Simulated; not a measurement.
Consider this model of amorphous B43N43 on fcc Cu (111). The frame is taken from a snapshot of dynamics held at 300 K (mean kinetic temperature of the stretch 328 K), run with the CHGNet potential and a short-range wall. N atoms were pushed apart under 1.9 Å during the dynamics, to hinder bonds among them. The film was packed at a set density and make-up, and crystal atoms are held in the hot stages. The stretch lasted under a few ps.

```
Cu48B43N43
1.0
    7.70039     0.00000     0.00000
    0.00000     8.89165     0.00000
    0.00000     0.00000    20.41353
Cu B N
48 43 43
Direct
  0.96573   0.18283   0.01107
  0.15020   0.42410   0.01086
  0.00603   0.69668   0.01639
  0.17506   0.95147   0.01166
  0.31741   0.18679   0.02630
  0.47978   0.44795   0.01477
  0.30821   0.69098   0.01628
  0.49957   0.93994   0.02177
  0.63087   0.20146   0.01560
  0.81427   0.44267   0.01394
  0.64874   0.68010   0.01408
  0.81893   0.93793   0.01895
  0.14291   0.09937   0.11230
  0.97619   0.34124   0.11132
  0.14634   0.58969   0.11778
  0.99430   0.86043   0.11297
  0.49729   0.10195   0.12016
  0.31044   0.36446   0.12538
  0.49059   0.60279   0.11473
  0.33333   0.84377   0.11967
  0.79945   0.09868   0.11377
  0.64919   0.35837   0.12028
  0.83327   0.59441   0.11289
  0.66285   0.84685   0.12115
  0.99335   0.01268   0.22024
  0.13458   0.26375   0.21683
  0.98236   0.52385   0.21374
  0.16764   0.76684   0.21010
  0.33193   0.03142   0.21955
  0.48818   0.28412   0.22044
  0.31287   0.52266   0.21588
  0.47992   0.76752   0.22224
  0.65162   0.02530   0.21825
  0.81482   0.27217   0.21734
  0.66303   0.51875   0.21718
  0.82646   0.76959   0.22285
  0.99983   0.18741   0.31933
  0.16455   0.45736   0.31414
  0.00003   0.69092   0.32241
  0.17127   0.94898   0.32067
  0.31790   0.20721   0.31583
  0.50800   0.45071   0.31320
  0.33118   0.69456   0.32095
  0.49663   0.94506   0.32298
  0.65667   0.20049   0.31494
  0.83319   0.45158   0.31839
  0.65875   0.71201   0.31976
  0.81258   0.94275   0.32171
  0.90132   0.25596   0.87730
  0.37623   0.82115   0.47861
  0.56196   0.21645   0.88826
  0.80916   0.03293   0.88279
  0.63684   0.61245   0.73005
  0.09257   0.51868   0.89011
  0.11761   0.77661   0.93709
  0.22067   0.07954   0.47562
  0.88965   0.07423   0.47868
  0.22375   0.57925   0.47833
  0.70730   0.32374   0.48152
  0.76031   0.85872   0.74459
  0.08768   0.80469   0.73597
  0.25941   0.01488   0.69166
  0.45425   0.13501   0.61994
  0.31454   0.69321   0.83953
  0.22499   0.58871   0.73929
  0.95323   0.29783   0.66811
  0.36009   0.40742   0.84564
  0.59742   0.78236   0.89571
  0.13971   0.53588   0.63542
  0.04763   0.82386   0.47483
  0.11199   0.35155   0.76696
  0.83751   0.73199   0.89189
  0.61753   0.37395   0.65072
  0.21979   0.78746   0.63010
  0.37972   0.32794   0.48275
  0.27030   0.28818   0.63897
  0.90346   0.11341   0.76450
  0.88600   0.56813   0.47121
  0.33525   0.96362   0.88509
  0.57856   0.86066   0.61826
  0.65811   0.50197   0.85090
  0.44027   0.61989   0.64434
  0.04886   0.32633   0.48620
  0.55029   0.08047   0.48014
  0.70965   0.82530   0.47056
  0.54428   0.57756   0.46804
  0.35318   0.14083   0.80067
  0.73191   0.09370   0.66370
  0.89621   0.73706   0.61165
  0.90211   0.58676   0.76792
  0.41463   0.85755   0.75473
  0.36441   0.01887   0.75391
  0.20395   0.90847   0.47948
  0.07596   0.67882   0.61128
  0.58899   0.02495   0.62406
  0.59232   0.77975   0.74597
  0.60554   0.53375   0.66553
  0.17751   0.91124   0.91362
  0.98693   0.38326   0.89444
  0.72847   0.52544   0.78106
  0.05597   0.15891   0.47516
  0.42546   0.10636   0.86970
  0.71337   0.15550   0.47921
  0.74824   0.80465   0.60642
  0.68083   0.63855   0.88947
  0.27341   0.11313   0.63716
  0.76484   0.25925   0.65059
  0.75763   0.87886   0.89790
  0.38283   0.66003   0.48357
  0.40242   0.77654   0.61534
  0.21498   0.41389   0.48948
  0.79342   0.01175   0.72248
  0.26186   0.29063   0.80136
  0.53216   0.37818   0.86619
  0.88152   0.40064   0.47704
  0.29089   0.56579   0.67509
  0.14035   0.89506   0.68418
  0.99358   0.24426   0.73602
  0.87895   0.90698   0.47471
  0.54389   0.90235   0.47668
  0.38657   0.16161   0.48675
  0.43141   0.81342   0.87457
  0.10786   0.37079   0.63151
  0.73368   0.17680   0.91127
  0.26669   0.74202   0.77278
  0.54692   0.40733   0.48293
  0.91448   0.74884   0.75411
  0.91806   0.10247   0.83089
  0.06928   0.50788   0.76143
  0.04378   0.65329   0.46984
  0.01146   0.66964   0.89339
  0.26181   0.54941   0.86565
  0.71784   0.65481   0.47289
  0.45861   0.29891   0.62747
```

Method: PBE, scalar-relativistic without spin-orbit coupling (plane waves to 420 eV, PAW). Sampling: a 2×2×1 Γ-centred mesh; Fermi-Dirac width 0.1 eV; no spin polarisation.

Q: What static pressure (without the ions' kinetic part) does the frame have on this sampling and cutoff?

A: -2.47 GPa

Q: Give the DFT forces beside those of the CHGNet potential, and the mean absolute difference of the components.

A: 
| atom | Fx | Fy | Fz | Fx CHGNet | Fy CHGNet | Fz CHGNet |
|---|---|---|---|---|---|---|
| Cu1 | 0.41 | 0.19 | 0.33 | 0.31 | 0.13 | 0.14 |
| Cu2 | -0.03 | 0.24 | 0.34 | -0.06 | 0.08 | 0.29 |
| Cu3 | -1.12 | -0.65 | 0.77 | -0.97 | -0.41 | 0.38 |
| Cu4 | -0.62 | -0.16 | 0.03 | -0.43 | -0.10 | 0.27 |
| Cu5 | 0.18 | 0.71 | -0.47 | 0.13 | 0.62 | -0.30 |
| Cu6 | -0.33 | -0.46 | 0.23 | -0.25 | -0.32 | 0.25 |
| Cu7 | 0.69 | -0.27 | -0.05 | 0.68 | -0.14 | -0.07 |
| Cu8 | -0.18 | -0.19 | 0.18 | -0.10 | -0.16 | 0.06 |
| Cu9 | 0.73 | -0.22 | -0.45 | 0.43 | -0.11 | 0.04 |
| Cu10 | 0.15 | -0.20 | -0.08 | 0.16 | -0.22 | -0.09 |
| Cu11 | 0.09 | 0.43 | 0.16 | 0.10 | 0.39 | 0.31 |
| Cu12 | 0.02 | -0.48 | -0.37 | 0.02 | -0.26 | -0.14 |
| Cu13 | 0.05 | 0.09 | 0.84 | 0.06 | 0.01 | 0.58 |
| Cu14 | 0.20 | 0.14 | 0.24 | 0.19 | 0.06 | 0.09 |
| Cu15 | 0.32 | 0.55 | -0.66 | 0.26 | 0.46 | -0.68 |
| Cu16 | -0.13 | -0.42 | 0.47 | -0.03 | -0.33 | 0.35 |
| Cu17 | -1.03 | 0.30 | -0.07 | -0.84 | 0.20 | -0.06 |
| Cu18 | 0.27 | -1.06 | -1.14 | 0.25 | -0.92 | -0.99 |
| Cu19 | -0.04 | 0.14 | 0.38 | 0.00 | 0.10 | 0.20 |
| Cu20 | -0.18 | 0.71 | -0.50 | -0.14 | 0.57 | -0.52 |
| Cu21 | 1.11 | 0.32 | 0.33 | 0.85 | 0.24 | 0.21 |
| Cu22 | -0.09 | -0.18 | -0.72 | -0.12 | -0.15 | -0.61 |
| Cu23 | -0.65 | 0.69 | 0.05 | -0.51 | 0.56 | 0.02 |
| Cu24 | -0.01 | -0.30 | -0.09 | -0.02 | -0.24 | -0.06 |
| Cu25 | -0.22 | 0.07 | -0.21 | -0.15 | 0.04 | -0.10 |
| Cu26 | 0.47 | 0.32 | -0.18 | 0.36 | 0.25 | -0.03 |
| Cu27 | 0.20 | -0.30 | 0.49 | 0.17 | -0.20 | 0.44 |
| Cu28 | -0.94 | 0.30 | 1.06 | -0.76 | 0.29 | 0.94 |
| Cu29 | -0.46 | -0.30 | -0.18 | -0.41 | -0.22 | -0.04 |
| Cu30 | -0.30 | -0.51 | -0.49 | -0.24 | -0.40 | -0.29 |
| Cu31 | 0.60 | 0.22 | 0.46 | 0.46 | 0.22 | 0.50 |
| Cu32 | 0.80 | 0.22 | -0.38 | 0.61 | 0.19 | -0.18 |
| Cu33 | 0.38 | -0.39 | 0.35 | 0.28 | -0.30 | 0.35 |
| Cu34 | 0.41 | -0.22 | -0.07 | 0.32 | -0.18 | 0.04 |
| Cu35 | -0.16 | 0.79 | -0.22 | -0.12 | 0.66 | -0.09 |
| Cu36 | 0.14 | 0.08 | -0.56 | 0.11 | 0.12 | -0.37 |
| Cu37 | -0.54 | 0.23 | 0.07 | -0.47 | 0.13 | -0.07 |
| Cu38 | -0.15 | -0.63 | 0.32 | -0.14 | -0.50 | 0.15 |
| Cu39 | 0.00 | 0.50 | -0.32 | -0.05 | 0.43 | -0.37 |
| Cu40 | -0.26 | -0.37 | -0.17 | -0.21 | -0.28 | -0.27 |
| Cu41 | 0.35 | -0.19 | 0.30 | 0.23 | -0.13 | 0.11 |
| Cu42 | -0.55 | 0.24 | 0.74 | -0.37 | 0.20 | 0.49 |
| Cu43 | -0.23 | 0.02 | 0.02 | -0.18 | 0.06 | -0.03 |
| Cu44 | -0.43 | 0.40 | -0.12 | -0.37 | 0.33 | -0.18 |
| Cu45 | 0.12 | -0.26 | 0.54 | 0.08 | -0.19 | 0.32 |
| Cu46 | -0.01 | -0.27 | -0.07 | 0.01 | -0.18 | -0.11 |
| Cu47 | 0.02 | -1.17 | 0.27 | 0.03 | -0.87 | 0.09 |
| Cu48 | 0.88 | 0.48 | -0.10 | 0.68 | 0.41 | -0.19 |
| B49 | -0.67 | -1.61 | 0.12 | -0.45 | -1.53 | -0.65 |
| B50 | 0.02 | 1.88 | 0.02 | 0.25 | 1.22 | 0.11 |
| B51 | -1.02 | 0.44 | -0.86 | -0.12 | 0.49 | -0.34 |
| B52 | -0.82 | 0.06 | -0.78 | -0.30 | -0.10 | -0.49 |
| B53 | -0.19 | -0.87 | -0.22 | -0.38 | -0.15 | 0.15 |
| B54 | -2.44 | -0.13 | -0.37 | -1.61 | 0.06 | -0.42 |
| B55 | -0.28 | -0.13 | -1.32 | 0.09 | -0.06 | -0.75 |
| B56 | -0.50 | -1.24 | 1.30 | -0.39 | -0.72 | 0.57 |
| B57 | -1.41 | -0.21 | -0.82 | -0.94 | -0.21 | -0.37 |
| B58 | -3.15 | -1.32 | 0.33 | -2.00 | -0.82 | 0.16 |
| B59 | 1.75 | -0.64 | -0.65 | 1.08 | -0.12 | -0.31 |
| B60 | 0.54 | -1.39 | -1.03 | 0.55 | -0.42 | -0.63 |
| B61 | -0.79 | -1.17 | 2.12 | -0.40 | -0.05 | 1.39 |
| B62 | -0.39 | 1.46 | 0.46 | -0.35 | 0.53 | 0.00 |
| B63 | -0.31 | 0.22 | 1.01 | 0.03 | -0.02 | 0.24 |
| B64 | 0.62 | 1.87 | 2.67 | 0.58 | 0.95 | 1.78 |
| B65 | -0.25 | 0.78 | 0.01 | -0.17 | 0.31 | 0.36 |
| B66 | -0.91 | -0.93 | 1.31 | -0.47 | -0.82 | 1.12 |
| B67 | -1.80 | -0.49 | -0.87 | -1.63 | -0.74 | -0.89 |
| B68 | -0.07 | 0.39 | -0.36 | -0.15 | 0.00 | -0.30 |
| B69 | -1.11 | -1.58 | -0.80 | -0.27 | -0.85 | -0.03 |
| B70 | -2.12 | -0.78 | -0.65 | -1.12 | -0.30 | -0.22 |
| B71 | -0.43 | -2.79 | 0.68 | -0.58 | -2.08 | 0.37 |
| B72 | 1.38 | -1.87 | -0.20 | 0.64 | -1.36 | -0.10 |
| B73 | -0.42 | -2.21 | -1.24 | -0.46 | -0.83 | -0.42 |
| B74 | -2.27 | 1.71 | 1.48 | -1.26 | 1.29 | 0.36 |
| B75 | 0.23 | 0.10 | 1.04 | 0.19 | 0.09 | 0.49 |
| B76 | 0.08 | -2.23 | -0.78 | 0.13 | -1.35 | -0.39 |
| B77 | 0.22 | 0.56 | -2.08 | 0.19 | 0.59 | -1.71 |
| B78 | -1.56 | 0.00 | 0.30 | -0.81 | 0.25 | 0.17 |
| B79 | 1.18 | -1.59 | 1.26 | 0.58 | -1.28 | 0.60 |
| B80 | -0.64 | 1.25 | -1.05 | -0.09 | 1.01 | -0.38 |
| B81 | 0.04 | 0.63 | -0.62 | 0.27 | 0.50 | -0.64 |
| B82 | 1.86 | 1.38 | -0.30 | 1.70 | 0.16 | -0.01 |
| B83 | 0.30 | -0.36 | -1.59 | 0.11 | -0.12 | -0.75 |
| B84 | -0.37 | -2.54 | -0.06 | -0.18 | -1.68 | -0.06 |
| B85 | 1.08 | -1.01 | 0.87 | 0.58 | -0.44 | 0.64 |
| B86 | 1.87 | -1.05 | 2.90 | 1.19 | -0.61 | 1.51 |
| B87 | -0.31 | 0.27 | 1.97 | -0.44 | 0.27 | 1.05 |
| B88 | -1.53 | 0.05 | 0.20 | -0.88 | -0.12 | -0.13 |
| B89 | 0.82 | 0.05 | -0.66 | -0.11 | 0.13 | -0.19 |
| B90 | 0.23 | -0.04 | 0.54 | 0.03 | 0.23 | 0.06 |
| B91 | 1.95 | -1.24 | 1.40 | 0.86 | -0.98 | 0.40 |
| N92 | -0.48 | -0.22 | -0.86 | -0.08 | 0.04 | -0.34 |
| N93 | 3.35 | 0.26 | -0.29 | 1.79 | 0.03 | -0.14 |
| N94 | -1.81 | 0.24 | -0.22 | -0.59 | 0.13 | -0.43 |
| N95 | 0.31 | 0.64 | 0.73 | -0.22 | 0.96 | 0.41 |
| N96 | -1.27 | 0.66 | -0.86 | -0.56 | 0.33 | -0.50 |
| N97 | -0.77 | 2.91 | 1.22 | -0.21 | 1.28 | -0.02 |
| N98 | 0.22 | 2.27 | -0.10 | -0.45 | 1.54 | 0.20 |
| N99 | 0.24 | 0.58 | -0.10 | 0.52 | 0.60 | 0.18 |
| N100 | 0.67 | -0.70 | 0.54 | 0.23 | -0.62 | 0.46 |
| N101 | -0.93 | 0.70 | 1.02 | -0.39 | 0.28 | 0.65 |
| N102 | -0.41 | 0.46 | -1.20 | -0.26 | 0.06 | -0.49 |
| N103 | 1.55 | 0.93 | 0.39 | 0.86 | 0.47 | 0.20 |
| N104 | 0.76 | -2.01 | 0.65 | 0.42 | -1.38 | 0.15 |
| N105 | 0.37 | -1.59 | 0.49 | 0.03 | -0.77 | 0.26 |
| N106 | -0.64 | 0.95 | -0.25 | -0.62 | 1.07 | -0.04 |
| N107 | 1.57 | 1.43 | 0.37 | 1.06 | 0.90 | 0.16 |
| N108 | 0.80 | 1.55 | -0.02 | 0.61 | 1.02 | -0.21 |
| N109 | 0.16 | -0.46 | -1.80 | 0.01 | -0.39 | -0.99 |
| N110 | 2.96 | -1.89 | 0.53 | 1.67 | -0.86 | 0.27 |
| N111 | 0.37 | -0.64 | -1.14 | 0.27 | -0.47 | -0.58 |
| N112 | 0.86 | 1.74 | 0.06 | 0.77 | 1.05 | 0.38 |
| N113 | 2.00 | 1.48 | 0.33 | 1.54 | 1.09 | 0.34 |
| N114 | 1.10 | -0.59 | 0.03 | 0.77 | -0.32 | 0.14 |
| N115 | -0.51 | 1.17 | 0.68 | -0.23 | 0.63 | 0.39 |
| N116 | -0.05 | -1.18 | 1.47 | -0.17 | -1.17 | 1.02 |
| N117 | 0.96 | -1.23 | -2.70 | 0.50 | -0.86 | -1.29 |
| N118 | -0.20 | 0.11 | -2.50 | -0.25 | -0.08 | -1.35 |
| N119 | 0.50 | 0.58 | -0.22 | 0.30 | 0.40 | -0.14 |
| N120 | -0.46 | 2.11 | -0.31 | -0.21 | 1.26 | -0.15 |
| N121 | -1.10 | -0.40 | -1.17 | -0.71 | -0.34 | -0.57 |
| N122 | -1.87 | -0.40 | -2.34 | -0.73 | -0.40 | -1.13 |
| N123 | -1.29 | 0.73 | 0.97 | -0.99 | 0.24 | -0.30 |
| N124 | 1.48 | -0.31 | -0.09 | 0.38 | 0.07 | -0.15 |
| N125 | -0.50 | 0.05 | -0.64 | -0.91 | 0.27 | -0.98 |
| N126 | -0.70 | 1.45 | -1.50 | -0.28 | 0.84 | -0.78 |
| N127 | 0.74 | 1.89 | -0.83 | 0.26 | 0.72 | -0.25 |
| N128 | -0.49 | 0.53 | 4.52 | -0.10 | 0.53 | 3.32 |
| N129 | -0.04 | 1.11 | -0.78 | 0.41 | 0.83 | -0.29 |
| N130 | 2.75 | 1.31 | 0.38 | 1.45 | 0.58 | 0.19 |
| N131 | -0.99 | 2.00 | 1.57 | -0.86 | 1.30 | 1.11 |
| N132 | 2.87 | -2.62 | -0.73 | 2.13 | -1.70 | -0.20 |
| N133 | -1.13 | 0.25 | -1.43 | -0.68 | -0.03 | -0.72 |
| N134 | 0.70 | 1.29 | 0.21 | 0.20 | 0.56 | 0.09 |
(forces in eV/Å)
Mean absolute difference 0.329 eV/Å against an r.m.s. DFT component of 1.02 eV/Å.
